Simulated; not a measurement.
The parent structure is PbO (space group P4/nmm, No. 129; a = 4.034 Å, c = 4.994 Å; layered, stacked along the Cartesian z axis). Axes: x, y, z lie along a, b, c of the conventional cell.

Level of theory: PBE-D3(BJ), PAW, 420 eV (spin-orbit coupling left out).

One thing is altered: tensor shear ε_xz = +1.33 % (engineering shear γ = 0.0266), atoms relaxed at fixed cell.

Problem. Predict the stress tensor and what it implies for the stiffness.

Solution. Stress of the strained cell less that of the base (GPa, compression positive):
```
   0.04    0.00   -0.44
   0.00    0.04    0.00
  -0.44    0.00    0.04
```

Then −Δσ/γ with γ = 2ε = 0.0266 gives secant stiffness values (nonlinear terms included at this strain): C55 ≈ 16 GPa.

No phonon test of stability was made. The program warned that a D3 coordination switch lies within reach, so dispersion energies are less smooth here.
